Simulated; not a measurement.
Al (fcc), Σ19 (331) [1-10] symmetric tilt. One Na atom replaces one Al atom in a bicrystal of 36 atoms (one solute to 36 Å² of one boundary, a high coverage); atoms relaxed, cell held. Energies count from the site farthest from both boundaries, which lies only 4.0 Å away; negative means that the solute is drawn to the site. The cell is neutral. k-points: Γ-centred 3×11×2 mesh; occupations: Fermi-Dirac, 0.10 eV; spin polarisation not allowed. Scalar-relativistic, no spin-orbit coupling.

Sites tried, by distance from the nearest boundary plane (Å): 0.00, 0.00, 1.31, 1.85.

**Question.** Does Na segregate by PBE run with an electronic-structure code, and with what energy at each site?

**Answer.** 0.00 Å: 0.22 eV; 0.00 Å: 0.22 eV; 1.31 Å: -1.19 eV; 1.85 Å: 0.20 eV. The most favoured site tried binds it by 1.19 eV.
